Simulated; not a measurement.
Start of a relaxation of beta Si3N4 (0 0 1) on zinc-blende InP (1 1 1) (film strained to the substrate, faces as cut), prepared with a machine-learned potential:

```
CELL_PARAMETERS angstrom
      7.29948     0.00000     0.22582
      3.64974     6.32153     0.11302
      3.23931     2.81013    26.22157
ATOMIC_POSITIONS crystal
  In 0.75197 0.64599 0.04070
  In 0.40751 0.29600 0.06065
  In 0.07130 0.99872 0.04836
  In 0.64964 0.23727 0.18402
  In 0.31889 0.89417 0.18259
  In 0.97902 0.56892 0.18048
  In 0.57127 0.86296 0.31336
  In 0.21268 0.50629 0.31408
  In 0.92452 0.15177 0.31349
  In 0.51766 0.46104 0.42223
  In 0.15736 0.07058 0.45745
  In 0.76139 0.81701 0.45667
  P  0.72504 0.30872 0.08378
  P  0.40459 0.94486 0.08280
  P  0.05385 0.63823 0.08285
  P  0.63713 0.88976 0.21459
  P  0.29742 0.55247 0.21545
  P  0.97679 0.21613 0.21469
  P  0.56471 0.50171 0.32822
  P  0.22026 0.15164 0.35383
  P  0.88595 0.82563 0.35502
  P  0.43394 0.17962 0.46874
  P  0.18316 0.69655 0.49817
  P  0.80641 0.45244 0.46522
  Si 0.20928 0.04449 0.60401
  Si 0.45527 0.24513 0.54698
  Si 0.26522 0.62140 0.60784
  Si 0.88847 0.86347 0.55300
  Si 0.83846 0.29225 0.54743
  Si 0.64177 0.67239 0.60411
  N  0.37557 0.77836 0.60452
  N  0.72670 0.13730 0.54274
  N  0.36665 0.15679 0.60499
  N  0.32823 0.52007 0.54808
  N  0.99817 0.78500 0.61074
  N  0.74228 0.75168 0.54727
  N  0.10124 0.13417 0.54623
  N  0.73883 0.40443 0.60478
  Si 0.16788 0.99286 0.72131
  Si 0.41448 0.18977 0.66432
  Si 0.22398 0.56462 0.72287
  Si 0.84066 0.82014 0.66687
  Si 0.78638 0.24710 0.66359
  Si 0.59626 0.61830 0.72186
  N  0.32972 0.72614 0.72154
  N  0.67965 0.08623 0.66479
  N  0.32516 0.10261 0.72279
  N  0.30183 0.45788 0.66480
  N  0.95556 0.72343 0.72433
  N  0.69491 0.69900 0.66405
  N  0.05640 0.09609 0.66298
  N  0.70504 0.35005 0.72255
  Si 0.12951 0.93832 0.83676
  Si 0.37438 0.13701 0.78146
  Si 0.18307 0.51394 0.83797
  Si 0.80246 0.76611 0.78199
  Si 0.74668 0.19308 0.78094
  Si 0.55751 0.56531 0.83745
  N  0.29155 0.67217 0.83728
  N  0.63978 0.03137 0.78348
  N  0.27589 0.05821 0.84054
  N  0.26310 0.40547 0.78065
  N  0.91315 0.66386 0.84083
  N  0.65022 0.65146 0.78015
  N  0.01544 0.03812 0.77944
  N  0.67480 0.29524 0.84036
  Si 0.09655 0.88901 0.94996
  Si 0.33008 0.08826 0.89987
  Si 0.13661 0.46528 0.95292
  Si 0.75958 0.71494 0.89940
  Si 0.70877 0.13728 0.89959
  Si 0.52406 0.50058 0.95122
  N  0.25029 0.61537 0.96264
  N  0.59602 0.97926 0.90254
  N  0.20987 0.02887 0.95737
  N  0.23812 0.35731 0.89601
  N  0.87207 0.59729 0.95779
  N  0.59126 0.61795 0.89560
  N  0.97677 0.95888 0.89433
  N  0.65539 0.23853 0.95733
```

Computed with PBE (plane waves to 420 eV, PAW). Scalar-relativistic, without spin–orbit coupling; the runs are not spin-polarised. Its k-point mesh 4×4×1, Fermi–Dirac width 0.05 eV.

Held fixed: cell quantities a, b, gamma; free forces relaxed under 0.04 eV/Å.

### Question
What does it relax into, and how much energy is released?

### Answer
The energy falls by 2.162 eV, and the end has space group P1.

```
CELL_PARAMETERS angstrom
      7.29626     0.00016     0.31304
      3.64901     6.32157     0.13288
      3.55227     2.71204    26.18796
ATOMIC_POSITIONS crystal
  In 0.72252 0.59981 0.04292
  In 0.34686 0.24643 0.03820
  In 0.02653 0.93743 0.06514
  In 0.63099 0.23546 0.17631
  In 0.31156 0.88485 0.18374
  In 0.96404 0.55903 0.18254
  In 0.57815 0.85901 0.31333
  In 0.23113 0.49442 0.31461
  In 0.92850 0.15668 0.31222
  In 0.52493 0.46239 0.42511
  In 0.19356 0.09189 0.46459
  In 0.84479 0.77114 0.45656
  P  0.66524 0.26990 0.07509
  P  0.37264 0.89998 0.08364
  P  0.02399 0.58433 0.08442
  P  0.62448 0.88815 0.21404
  P  0.28449 0.54235 0.21472
  P  0.95578 0.20755 0.21212
  P  0.56738 0.50284 0.33045
  P  0.22757 0.14466 0.35435
  P  0.90162 0.82164 0.35151
  P  0.50628 0.13700 0.46896
  P  0.21330 0.70571 0.49648
  P  0.82014 0.44055 0.46709
  Si 0.21896 0.05444 0.60439
  Si 0.47999 0.23236 0.54754
  Si 0.28819 0.61846 0.60735
  Si 0.90557 0.86920 0.55605
  Si 0.84360 0.30930 0.55042
  Si 0.65101 0.68342 0.60488
  N  0.38541 0.78848 0.60243
  N  0.74995 0.13756 0.54673
  N  0.39158 0.14763 0.60708
  N  0.34325 0.51275 0.54677
  N  0.02196 0.78757 0.61192
  N  0.77230 0.74671 0.55036
  N  0.10820 0.16952 0.54896
  N  0.72717 0.41803 0.60821
  Si 0.16868 0.00154 0.72070
  Si 0.43064 0.18943 0.66532
  Si 0.23506 0.56792 0.72316
  Si 0.85623 0.82287 0.66783
  Si 0.78963 0.25556 0.66498
  Si 0.59673 0.63334 0.72164
  N  0.33199 0.73642 0.72124
  N  0.69345 0.08661 0.66757
  N  0.32995 0.10461 0.72326
  N  0.32074 0.45717 0.66518
  N  0.96697 0.72493 0.72536
  N  0.70050 0.71394 0.66465
  N  0.05908 0.10688 0.66344
  N  0.69835 0.36624 0.72324
  Si 0.11970 0.95004 0.83469
  Si 0.37589 0.14252 0.78142
  Si 0.18022 0.52019 0.83930
  Si 0.80543 0.77375 0.78283
  Si 0.73849 0.20546 0.78054
  Si 0.54770 0.58142 0.83593
  N  0.28255 0.68492 0.83739
  N  0.64002 0.03795 0.78342
  N  0.26787 0.06560 0.83943
  N  0.27370 0.40921 0.78130
  N  0.91120 0.67012 0.84146
  N  0.64417 0.67106 0.77977
  N  0.00676 0.04673 0.77834
  N  0.65855 0.31259 0.83920
  Si 0.10471 0.89301 0.94068
  Si 0.31777 0.09958 0.89903
  Si 0.12777 0.44816 0.95933
  Si 0.75328 0.72134 0.90113
  Si 0.68876 0.15148 0.89799
  Si 0.49298 0.51260 0.94383
  N  0.22684 0.63355 0.96241
  N  0.58452 0.98716 0.90160
  N  0.20408 0.02834 0.95572
  N  0.23086 0.36583 0.89735
  N  0.85598 0.60508 0.95968
  N  0.57859 0.63546 0.89410
  N  0.95600 0.97387 0.89194
  N  0.62346 0.25501 0.95610
```
